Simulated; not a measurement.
Ge/Si0.5Ge0.5 zinc blende (001) superlattice on Ge (the alloy is one fixed pattern in a 16-atom cell, repeated, and so ordered)

A (001) superlattice of 6 double layers of Ge and 6 of Si0.5Ge0.5 (both in the zinc blende type), in-plane lattice that of Ge; the cell holds Ge72Si24 (the alloy is one fixed pattern in a 16-atom cell, repeated, and so ordered).

Computed with PBE (plane waves to 420 eV, PAW). Scalar-relativistic, without spin–orbit coupling; PBE gaps are too small against experiment. Its k-point mesh 4×4×1, Fermi–Dirac width 0.01 eV.

period: 33.68 Å
in-plane lattice vector: 8.155 Å
PBE gap of the superlattice over the mesh and listed points off it: under 0.05 eV, a closing that PBE's small gaps can cause

```xyz
96
Lattice="8.1553 0.0000 0.0000 0.0000 8.1553 0.0000 0.0000 0.0000 33.6834" Properties=species:S:1:pos:R:3 pbc="T T T"
Ge     0.0057    -0.0323    -0.0038
Ge     0.0208     4.1111    -0.0030
Ge     4.0756     0.0027     0.0218
Ge     4.0608     4.0760     0.0354
Ge     2.0349    -0.0056     1.4520
Ge     2.0319     4.0835     1.4693
Ge     6.1240    -0.0052     1.4420
Ge     6.1266     4.0836     1.4336
Ge     2.0307     2.0354     2.8877
Ge     2.0385     6.1203     2.8992
Ge     6.1265     2.0411     2.8727
Ge     6.1189     6.1149     2.8839
Ge    -0.0025     2.0383     4.3278
Ge    -0.0025     6.1172     4.3287
Ge     4.0819     2.0386     4.3115
Ge     4.0820     6.1169     4.3257
Ge    -0.0024     0.0004     5.7634
Ge    -0.0016     4.0775     5.7635
Ge     4.0806     0.0032     5.7585
Ge     4.0797     4.0747     5.7585
Ge     2.0393     0.0011     7.1960
Ge     2.0397     4.0765     7.1977
Ge     6.1165     0.0011     7.1991
Ge     6.1160     4.0765     7.2007
Ge     2.0378     2.0380     8.6364
Ge     2.0382     6.1173     8.6349
Ge     6.1166     2.0372     8.6365
Ge     6.1162     6.1180     8.6350
Ge    -0.0014     2.0385    10.0752
Ge    -0.0013     6.1165    10.0751
Ge     4.0781     2.0355    10.0705
Ge     4.0781     6.1195    10.0705
Ge     0.0000     0.0005    11.5147
Ge    -0.0056     4.0769    11.5139
Ge     4.0753     0.0001    11.5124
Ge     4.0810     4.0773    11.4977
Ge     2.0386     0.0005    12.9540
Ge     2.0467     4.0765    12.9290
Ge     6.1143     0.0005    12.9498
Ge     6.1062     4.0766    12.9511
Ge     2.0454     2.0518    14.3762
Ge     2.0427     6.1028    14.3718
Ge     6.1062     2.0366    14.3905
Ge     6.1087     6.1181    14.3864
Ge     0.0049     2.0709    15.8053
Ge     0.0050     6.0831    15.8046
Ge     4.0687     2.0361    15.8436
Ge     4.0684     6.1180    15.8308
Ge     0.0411    -0.0005    17.2041
Si    -0.0252     4.0769    17.2014
Si     4.0339    -0.0075    17.2161
Si     4.1000     4.0839    17.2013
Si     2.0631    -0.0055    18.6050
Ge     2.0400     4.0807    18.5562
Ge     6.0881    -0.0058    18.5487
Si     6.1129     4.0820    18.5232
Si     2.0509     2.0246    19.9123
Si     2.0183     6.1281    19.9340
Ge     6.1017     2.0732    19.9227
Ge     6.1364     6.0804    19.9456
Ge     0.0386     2.0706    21.2939
Si     0.0386     6.0843    21.2944
Ge     4.0359     2.0437    21.3448
Ge     4.0365     6.1107    21.3323
Ge     0.0474    -0.0323    22.6668
Si    -0.0039     4.1083    22.6645
Si     4.0292    -0.0085    22.7056
Si     4.0836     4.0854    22.7031
Si     2.0589    -0.0109    24.0879
Ge     2.0346     4.0878    24.0533
Ge     6.0936    -0.0107    24.0195
Si     6.1222     4.0897    23.9855
Si     2.0446     2.0230    25.3914
Si     2.0187     6.1313    25.4247
Ge     6.1109     2.0771    25.3877
Ge     6.1386     6.0789    25.4227
Ge     0.0378     2.0712    26.7749
Si     0.0378     6.0858    26.7762
Ge     4.0395     2.0466    26.8150
Ge     4.0400     6.1098    26.8156
Ge     0.0456    -0.0316    28.1444
Si    -0.0009     4.1097    28.1430
Si     4.0338    -0.0053    28.1818
Si     4.0826     4.0841    28.1909
Si     2.0594    -0.0099    29.5605
Ge     2.0283     4.0884    29.5489
Ge     6.0959    -0.0094    29.4989
Si     6.1304     4.0905    29.4639
Si     2.0375     2.0113    30.8792
Si     2.0152     6.1449    30.9159
Ge     6.1208     2.0793    30.8631
Ge     6.1454     6.0791    30.9011
Ge     0.0321     2.0390    32.2724
Si     0.0323     6.1174    32.2733
Ge     4.0485     2.0465    32.2706
Ge     4.0492     6.1099    32.2851
```
